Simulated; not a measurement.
**Response to strain in CsPbBr3**

Take CsPbBr3 in the cubic perovskite structure (space group Pm-3m, No. 221) as the base.

```
CsPbBr3
1.0
    6.00278     0.00000     0.00000
    0.00000     6.00278     0.00000
    0.00000     0.00000     6.00278
Cs Pb Br
1 1 3
Direct
  0.00000   0.00000   0.00000
  0.50000   0.50000   0.50000
  0.50000   0.00000   0.50000
  0.00000   0.50000   0.50000
  0.50000   0.50000   0.00000
```

Cartesian axes are those of the cell as printed.

Strains are applied to the cell and any free atomic positions relax.

Level of theory: plane-wave PAW DFT at the PBE level (unnamed code 420 eV), no spin-orbit coupling.

Notes on the quantities. energy relative to the base: free energy F.

```json
[
 {"variant": "base", "band gap": "1.78 eV", "volume per atom": "43.26 Å³", "energy relative to the base": "0 meV/atom"},
 {"variant": "tensor shear ε_xy = +1.00 %", "band gap": "1.75 eV", "volume per atom": "43.26 Å³", "energy relative to the base": "+0.2 meV/atom"},
 {"variant": "tensor shear ε_xy = +2.00 %", "band gap": "1.73 eV", "volume per atom": "43.24 Å³", "energy relative to the base": "+0.9 meV/atom"},
 {"variant": "tensor shear ε_xy = +1.67 %", "band gap": "1.74 eV", "volume per atom": "43.25 Å³", "energy relative to the base": "[?]"},
 {"variant": "tensor shear ε_xy = +1.33 %", "band gap": "1.74 eV", "volume per atom": "43.25 Å³", "energy relative to the base": "+0.4 meV/atom"},
 {"variant": "tensor shear ε_xy = +0.33 %", "band gap": "1.77 eV", "volume per atom": "43.26 Å³", "energy relative to the base": "0.0 meV/atom"},
 {"variant": "tensor shear ε_xy = +0.67 %", "band gap": "1.76 eV", "volume per atom": "43.26 Å³", "energy relative to the base": "+0.1 meV/atom"}
]
```

**Question.** Some entries are withheld; estimate them.

**Answer.** 
- tensor shear ε_xy = +1.67 %, energy relative to the base: +0.7 meV/atom

Spin-orbit coupling, missing from the scalar runs, can matter with Pb. Whether these cells are dynamically stable was not tested. Many cubic perovskites are stable only at high temperature; tilts and polar distortions were not tested. This is not the structure that CsPbBr3 has at room temperature and ambient pressure.
